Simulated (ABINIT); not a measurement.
Input and output of a self-consistent single point for BeO (P6_3mc, 4 atoms in the cell) (ABINIT).

Method: PBE, PAW (JTH v2.0 PBE PAW) (plane waves; ABINIT 10.0.3).

The change in words: lattice scaled by 0.98. Reference geometry:
```xyz
4
Lattice="2.7172 0.0000 0.0000 -1.3586 2.3531 0.0000 0.0000 0.0000 4.4132" Properties=species:S:1:pos:R:3 pbc="T T T"
Be     0.0000     1.5688     0.0007
Be     1.3586     0.7844     2.2073
O      0.0000     1.5688     1.6653
O      1.3586     0.7844     3.8719
```

Reference input (self-consistent single point, DFT, PBE, plane waves, PAW (JTH v2.0 PBE PAW)): pseudos = [Be.GGA_PBE-JTH.xml, O.GGA_PBE-JTH.xml]; ecut = 24 Ha; pawecutdg = 48 Ha; pawxcdev = 0; ixc = 11; occopt = 1; ngkpt = 9 9 5; nshiftk = 1; shiftk = 0 0 0; potentials = JTH v2.0 PBE PAW; nband = 12; kptopt = 1. This run's input differs from it in these lines:

```diff
@@ -5,5 +5,5 @@
 rprim
-         2.7171811312    0.0000002195    0.0000000000
-        -1.3585907558    2.3531477766    0.0000000000
-         0.0000000000    0.0000000000    4.4132160000
+         2.6628372955    0.0000001814    0.0000000000
+        -1.3314188049    2.3060846534    0.0000000000
+         0.0000000000    0.0000000000    4.3249520000
 natom 4
@@ -13,6 +13,6 @@
 xcart
-        -0.0000001268    1.5687652576    0.0007061146
-         1.3585905022    0.7843827386    2.2073141146
-        -0.0000001268    1.5687652576    1.6652829254
-         1.3585905022    0.7843827386    3.8718909254
+        -0.0000001047    1.5373898294    0.0006919923
+         1.3314185954    0.7686950054    2.1631679923
+        -0.0000001047    1.5373898294    1.6319773877
+         1.3314185954    0.7686950054    3.7944533877
       Angstrom
```

Output (repeated stretches shortened):

```
--- !BeginCycle
solver: {iscf: 17, nstep: 60, nline: 4, wfoptalg: 10, }
tolerances: {tolvrs: 1.00E-11, }
...

     iter   Etot(hartree)      deltaE(h)  residm     nres2
 ETOT  1  -60.085005836553    -6.009E+01 2.769E+01 2.146E+01
 ETOT  2  -62.087554679282    -2.003E+00 3.401E-02 6.170E+00
 ETOT  3  -62.084625269554     2.929E-03 1.112E-02 1.402E+00
 ETOT  4  -62.084996576417    -3.713E-04 4.174E-04 7.102E-02
 ETOT  5  -62.084816018875     1.806E-04 1.512E-04 5.116E-03
   [... 4 lines left out ...]
 ETOT 10  -62.084840045726    -9.025E-11 1.051E-04 1.598E-08
 ETOT 11  -62.084840045719     6.928E-12 2.349E-04 8.911E-10
 ETOT 12  -62.084840045718     7.176E-13 7.524E-05 6.719E-11
 ETOT 13  -62.084840045718     2.842E-14 1.568E-04 4.986E-12
 At SCF step   13       nres2   =  4.99E-12 < tolvrs=  1.00E-11 =>converged.

 Cartesian components of stress tensor (hartree/bohr^3)
  sigma(1 1)= -3.87630397E-04  sigma(3 2)=  0.00000000E+00
  sigma(2 2)= -3.87630397E-04  sigma(3 1)=  0.00000000E+00
  sigma(3 3)= -3.96306775E-04  sigma(2 1)=  2.37203369E-13

 ----iterations are completed or convergence reached----

 reduced coordinates (array xred) for    4 atoms
       0.333333333352      0.666666666667      0.000159999995
       0.666666666685      0.333333333333      0.500159999995
       0.333333333352      0.666666666667      0.377340000005
       0.666666666685      0.333333333333      0.877340000005
 cartesian forces (eV/Angstrom) at end:
    1      0.00000000000000    -0.00000000000000    -0.02054042474609
   [... lines left out ...]
 Fermi (or HOMO) energy (eV) =   4.43520   Average Vxc (eV)= -11.47702
   [... lines left out ...]
local_psp           : -3.57508209234070E+01
total_energy        : -6.20848400572288E+01
total_energy_eV     : -1.68941441468396E+03
...

-Cartesian components of stress tensor (GPa)         [Pressure=  1.1490E+01 GPa]
- sigma(1 1)= -1.14044781E+01  sigma(3 2)=  0.00000000E+00
- sigma(2 2)= -1.14044781E+01  sigma(3 1)=  0.00000000E+00
- sigma(3 3)= -1.16597459E+01  sigma(2 1)=  6.97876288E-09

 Calculation completed.
```

The run converged in 13 iterations. Against the reference run the free energy rises by 12.9 meV/atom, the pressure goes from -2.30 to 11.49 GPa, the largest force goes from 0.027 to 0.021 eV/Å and the gap on the mesh goes from 7.403 to 8.039 eV.

The starting cell comes from a database of computed structures (which also holds hypothetical and non-ambient phases and stackings), without a prior relaxation at this level. Its lattice was rescaled by a random factor within 2.5 % of one. For this run, on top of that: lattice scaled by 0.98. With a pressure of about 11 GPa the cell is away from its equilibrium volume at this level.
